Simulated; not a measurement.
Run on Hf in the high-pressure ω phase (P6/mmm, 3 atoms in the cell; the ambient phase is hcp): zone-centre phonon calculation.

Method: LDA (PW92), default PAW files made with PBE (plane waves).

```yaml
crystal:
  lattice:
    - [4.93752, 0.00000, 0.00000]
    - [-2.46876, 4.27602, 0.00000]
    - [0.00000, 0.00000, 3.07080]
  atoms:
    - { symbol: Hf, position: [0.66667, 0.33333, 0.50000] }
    - { symbol: Hf, position: [0.33333, 0.66667, 0.50000] }
    - { symbol: Hf, position: [0.00000, 0.00000, 0.00000] }
```

Reference input (self-consistent single point, DFT, LDA (PW92), plane waves, default PAW files made with PBE): basis.ecutwfc = 420 eV; kpoints.mp_grid.grid = 8 8 11; hamiltonian.xc = lda; hamiltonian.pseudopotentials = {kind: paw} (the program's default PAW files); scf.occupations.method = fermi_dirac; scf.occupations.width = 0.1 eV. This run's input differs from it in these lines:

```diff
@@ -18,6 +18,4 @@
   occupations: { method: fermi_dirac, width: 0.1 }
-output:
-  forces: true
-  eigenvalues: true
-  stress: true
+phonons:
+  method: dfpt
```

Output, abridged:

```
SCF iter   1: F=—  HF=-46430.540952 eV  |F-HF|=—  |Δ(HF+E_count)|=         —  Δρ=1.29e-2  dr2=3.03e-1  ethr=1.77e-3  ⟨swp⟩=4.9  Hψ=17620  notcnv=0
all-band conjugate gradients solve this SCF's bands
preconditioner: auto → Kerker (q_TF=auto, 2.814 Å⁻¹)
SCF iter   2: F=—  HF=-46430.498717 eV  |F-HF|=—  |Δ(HF+E_count)|=   4.22e-2  Δρ=5.15e-3  dr2=3.32e-2  ethr=3.89e-4  ⟨swp⟩=1.4  Hψ=7003  notcnv=0
   [... lines left out ...]
SCF iter  11: F=—  HF=-46430.490862 eV  |F-HF|=—  |Δ(HF+E_count)|=  7.71e-10  Δρ=2.65e-7  dr2=5.79e-11  ethr=3.77e-12  ⟨swp⟩=2.2  Hψ=10068  notcnv=0
SCF iter  12: F=-46430.490862 eV  HF=-46430.490862 eV  |F-HF|=1.46e-11  |Δ(HF+E_count)|=  2.91e-11  Δρ=7.20e-8  dr2=4.50e-12  ethr=1.00e-12  ⟨swp⟩=7.5  Hψ=34590  notcnv=0
the search or the solves at the SCF's close seem to have found levels that the self-consistency loop had missed (the run counts 2) …
SCF 1 converged in 12 iterations: F = -46430.490862 eV  dr2 = 4.50e-12
DFPT response loops at Γ: preconditioner auto → Kerker (q_TF=auto, 2.814 Å⁻¹) (partly filled bands, converged f_vac=0.000) …
Free energy (F): -46430.490862 eV
Internal energy: -46430.403983 eV  (E = F + TS)
E sigma→0 (E₀):  -46430.447423 eV
Entropy (-TS):   -0.086879 eV (-28.960 meV/atom)
Fermi energy:    20.118936 eV
--- Phonons (Γ-DFPT): 4 representative perturbations + reference, on 126 of 704 k-points (Σ response iterations 12) ---
  k mesh reduced under 4 symmetry operations, with k and −k counted as one. Each operation leaves every solved displacement unchanged or reverses it
  ASR residual: 4.365e-4 → 0.000e0 eV/Å²; symmetrization residual: 7.170e-6 eV/Å²
  ASR residual per site (eV/Å²): 4.37e-4 4.37e-4 4.00e-4
  Γ frequencies (cm⁻¹): 0.00 0.00 0.00 60.51 74.66 74.66 104.58 108.08 108.08
  non-analytic LO–TO correction: not included (Born effective charges unavailable; polar crystals: no LO–TO splitting at Γ)
```

The run converged in 12 iterations. 

Summary of the result:
```
Property                                                                               Value
--------------------------------------------------------  ----------------------------------
Free energy E − TS (on the zero of these files)                               -46430.4909 eV
Fermi level (on the code's own zero)                                                20.12 eV
Zone-centre frequencies (cm⁻¹; negative means imaginary)  0, 0, 0, 61, 75, 75, 105, 108, 108
```

The starting cell comes from a database of computed structures (which also holds hypothetical and non-ambient phases and stackings), without a prior relaxation at this level, where it is stretched (pressure about -5 GPa). Its lattice was rescaled by up to half a per cent.

Cost on one core of a shared machine: roughly 2 min.

Keys are those of the program.
